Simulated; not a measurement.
# Response to strain in ZnSiP2

Start from ZnSiP2 in the chalcopyrite structure (space group I-42d, No. 122; a = 5.353 Å, c = 10.445 Å). Axes: x, y, z lie along a, b, c of the conventional cell.

Strains are applied to the cell and any free atomic positions relax.

All numbers come from PBEsol (plane waves to 420 eV, PAW, no spin-orbit coupling).

Computed cases, in order: the unstrained base; uniaxial strain ε_zz = +0.75 %; uniaxial strain ε_zz = +1.50 %; uniaxial strain ε_zz = +2.25 %; uniaxial strain ε_zz = +3.00 %.

Task: Between which two neighbouring cases does the gap turn between direct and indirect?

Result: Between uniaxial strain ε_zz = +0.75 % (1.23 eV, direct at Γ) and uniaxial strain ε_zz = +1.50 % (1.28 eV, indirect, Γ → M–S (33 % along)). The whole series: the unstrained base: 1.16 eV, direct at Γ; uniaxial strain ε_zz = +0.75 %: 1.23 eV, direct at Γ; uniaxial strain ε_zz = +1.50 %: 1.28 eV, indirect, Γ → M–S (33 % along); uniaxial strain ε_zz = +2.25 %: 1.30 eV, indirect, Γ → M–S (33 % along); uniaxial strain ε_zz = +3.00 %: 1.30 eV, indirect, Γ → M–S (33 % along).

Gaps are Kohn–Sham eigenvalue differences; semilocal functionals usually give less than the measured gap. Stability against distortions was not tested.

The program is a code for electronic structure.
